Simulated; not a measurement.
For OsTe2 (Pa-3, No. 205, 12 atoms in the cell; start COD 8104490), PBEsol (plane waves, PAW) gives:

| Quantity | Value |
|---|---|
| lattice parameter a | 6.392 Å |
| bulk modulus | 147 GPa |
| cohesive energy | 5.14 eV/atom |
| band gap at the measured cell | 0.00 eV |

Q: What does r²SCAN (plane waves, PAW) give for the same quantities?

A: 
- lattice constant a: 6.441 Å (increases by 0.8 %)
- bulk modulus: 139 GPa (decreases by 5.4 %)
- cohesive energy: 4.35 eV/atom (shrinks by 0.79 eV/atom)
- band gap at the measured cell: 0.01 eV (stays essentially unchanged)

Changes are worked out from the printed values.

Unless a cell is named, each level is at its own relaxed cell (PBEsol 21.77, r²SCAN 22.27 Å³/atom).

Levels without +SOC leave out spin–orbit coupling, which shifts energies and cells of such heavy elements.

Levels without +SOC have no spin–orbit coupling; where heavier elements are present it shifts gaps, mostly down, and can invert bands. A gap of zero means that the bands touch or overlap. Density-functional gaps are differences of (generalised) Kohn–Sham levels.

Caveats: the bulk modulus is −V dP/dV from two relaxed cells at ±2 % in volume (PBEsol, r²SCAN); the relaxation could not lower the start's symmetry, so the cell can be a saddle point above a distorted one (PBEsol, r²SCAN). The program's density-functional and Hartree–Fock values are scalar-relativistic unless marked +SOC, with PAW data made under PBE.
